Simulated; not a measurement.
Sc on the Ta site in epsilon TaN

Method: PBE, PAW (plane waves to 420 eV). Cell and caveats: 72-site cell; 4×4×4 Γ-centred k-points; start: the Ta(1,3-fold) site; no spin–orbit coupling; not converged in cell size; the relaxation kept the symmetry of the starting site; flagged in the runs: a host that isn't quite at rest in this cell.

Neighbours after relaxation, in Å: of the Sc atom: N 2.10, N 2.10, N 2.10, Ta 2.96, Ta 2.96.

```json
[
 {"charge": "0", "moment (μB)": "not spin-polarised", "point group": "D3h", "largest move off a lattice site (Å)": "0.05"}
]
```

Point groups are those of the whole cell at tolerances of 0.03 and 0.1 Å ("near" where only the looser one holds); none is given for unsettled states.

Flagged in the runs: a host that isn't quite at rest in this cell.

All states together cost around 29 core-minutes (rough).
